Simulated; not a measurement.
Consider this model of amorphous silicon (Si₆₄).

```yaml
crystal:
  lattice:
    - [11.11998, -0.67381, -0.05715]
    - [-0.67381, 10.13842, -0.07288]
    - [-0.05715, -0.07288, 11.34600]
  atoms:
    - { symbol: Si, position: [0.51068, 0.28759, 0.12622] }
    - { symbol: Si, position: [0.08566, 0.87845, 0.49929] }
    - { symbol: Si, position: [0.26217, 0.18732, 0.40417] }
    - { symbol: Si, position: [0.21423, 0.58956, 0.45276] }
    - { symbol: Si, position: [0.35043, 0.13097, 0.22703] }
    - { symbol: Si, position: [0.08533, 0.42448, 0.35219] }
    - { symbol: Si, position: [0.64422, 0.85233, 0.26382] }
    - { symbol: Si, position: [0.58348, 0.06804, 0.76042] }
    - { symbol: Si, position: [0.50061, 0.70909, 0.36594] }
    - { symbol: Si, position: [0.28112, 0.89925, 0.21582] }
    - { symbol: Si, position: [0.51048, 0.35523, 0.44887] }
    - { symbol: Si, position: [0.92897, 0.27600, 0.89292] }
    - { symbol: Si, position: [0.25623, 0.81968, 0.40547] }
    - { symbol: Si, position: [0.15079, 0.98190, 0.67660] }
    - { symbol: Si, position: [0.05829, 0.07843, 0.40262] }
    - { symbol: Si, position: [0.57097, 0.71920, 0.09972] }
    - { symbol: Si, position: [0.17762, 0.62648, 0.65929] }
    - { symbol: Si, position: [0.61865, 0.50986, 0.15741] }
    - { symbol: Si, position: [0.01596, 0.69933, 0.78625] }
    - { symbol: Si, position: [0.65399, 0.19226, 0.45264] }
    - { symbol: Si, position: [0.81963, 0.52351, 0.44101] }
    - { symbol: Si, position: [0.38545, 0.72094, 0.18316] }
    - { symbol: Si, position: [0.83832, 0.80882, 0.30125] }
    - { symbol: Si, position: [0.21481, 0.41069, 0.18160] }
    - { symbol: Si, position: [0.93031, 0.67913, 0.17185] }
    - { symbol: Si, position: [0.81596, 0.32851, 0.55347] }
    - { symbol: Si, position: [0.37216, 0.74699, 0.67620] }
    - { symbol: Si, position: [0.01082, 0.04093, 0.09200] }
    - { symbol: Si, position: [0.40633, 0.52938, 0.91303] }
    - { symbol: Si, position: [0.69114, 0.72298, 0.76201] }
    - { symbol: Si, position: [0.90474, 0.03117, 0.26549] }
    - { symbol: Si, position: [0.12919, 0.29667, 0.83182] }
    - { symbol: Si, position: [0.62580, 0.54062, 0.36710] }
    - { symbol: Si, position: [0.18960, 0.19025, 0.11441] }
    - { symbol: Si, position: [0.90733, 0.04473, 0.91148] }
    - { symbol: Si, position: [0.85538, 0.34430, 0.07953] }
    - { symbol: Si, position: [0.70628, 0.08672, 0.27419] }
    - { symbol: Si, position: [0.44390, 0.31123, 0.93597] }
    - { symbol: Si, position: [0.69984, 0.03406, 0.93536] }
    - { symbol: Si, position: [0.32425, 0.41487, 0.36590] }
    - { symbol: Si, position: [0.95050, 0.91765, 0.74752] }
    - { symbol: Si, position: [0.13428, 0.21481, 0.64573] }
    - { symbol: Si, position: [0.26176, 0.58957, 0.04633] }
    - { symbol: Si, position: [0.25941, 0.16956, 0.92551] }
    - { symbol: Si, position: [0.43787, 0.90040, 0.82319] }
    - { symbol: Si, position: [0.82390, 0.58147, 0.82972] }
    - { symbol: Si, position: [0.78070, 0.86572, 0.61741] }
    - { symbol: Si, position: [0.62266, 0.00044, 0.56859] }
    - { symbol: Si, position: [0.24628, 0.94587, 0.86144] }
    - { symbol: Si, position: [0.91454, 0.47137, 0.26064] }
    - { symbol: Si, position: [0.78589, 0.36210, 0.76082] }
    - { symbol: Si, position: [0.32382, 0.14852, 0.59977] }
    - { symbol: Si, position: [0.00634, 0.26809, 0.49844] }
    - { symbol: Si, position: [0.14920, 0.74857, 0.94695] }
    - { symbol: Si, position: [0.27136, 0.45982, 0.75473] }
    - { symbol: Si, position: [0.44481, 0.85230, 0.50942] }
    - { symbol: Si, position: [0.09175, 0.84043, 0.11958] }
    - { symbol: Si, position: [0.44636, 0.38391, 0.64822] }
    - { symbol: Si, position: [0.50350, 0.59801, 0.73197] }
    - { symbol: Si, position: [0.89398, 0.74559, 0.48864] }
    - { symbol: Si, position: [0.79797, 0.55208, 0.03667] }
    - { symbol: Si, position: [0.59899, 0.82036, 0.92269] }
    - { symbol: Si, position: [0.57562, 0.29074, 0.78002] }
    - { symbol: Si, position: [0.68349, 0.18546, 0.09308] }
```

Methods: PBE, scalar-relativistic without spin-orbit coupling; r2SCAN, scalar-relativistic without spin-orbit coupling. Neutral PBE cell, which sets geometry, pressure and energy: sampling: a 2×2×2 Γ-centred mesh; Fermi-Dirac width 0.05 eV; no spin polarisation.

A CHGNet melt-quench gave the starting glass, which DFT then relaxed. The hot cell started wider than the set density and was brought back towards it in steps. It is the lowest in DFT energy of 2 quenches. It is a model cell: composition and starting density were chosen by hand, and all elements were melted together. No dispersion term was used. A short ab initio anneal came between quench and relaxation. Its density started from a set value of 2.34 and ended at 2.34 g/cm³. The quench (nominally 120 K/ps over its main leg) was far faster than any real one, so the model tends to hold more defects than a real film. Values belong to this one cell and scatter from quench to quench. The volume was held where the preparation left it and the shape relaxed.

Task: Give the pressure, the energy against reference phases and the spacing of the highest filled and lowest empty levels.

Result: 
The pressure on a 2×2×2 Γ-centred mesh comes out as 24.7 kbar, the largest force and stress component on that mesh (the relaxation ran on one k-point at (1/4, 1/4, 1/4)) is 0.27 eV/Å and 2.6 GPa and the energy relative to silicon (lowest mix at this level among the phases computed, not always the ambient ones) comes out as 0.264 eV/atom. The gap on a 2×2×2 Γ-centred mesh (PBE) is 0.28 eV. The gap at the zone centre (PBE) comes out as 0.35 eV and the gap at the zone centre (r2SCAN) comes out as 0.42 eV. The distance between the nearest levels spread over more than a fifth of the atoms or a third of the atoms of their main element (six at least) (PBE, zone centre) is 0.35 eV.

Task: At PBE and the zone centre, how localised are the states just below and above the Fermi level (participation number: the atoms over which a state spreads)?

Result: The highest filled state is spread over 28.4 atoms' worth, largest on Si42, with weights by element (charge in smoothed Voronoi cells) Si 1.00. The lowest empty state is spread over 33.5 atoms' worth, largest on Si52, with weights by element (charge in smoothed Voronoi cells) Si 1.00.

The spacing of the levels changes with the k-points sampled, so it is a value of this cell and mesh.

Neighbours within Si-Si 2.70 Å count as bonded.
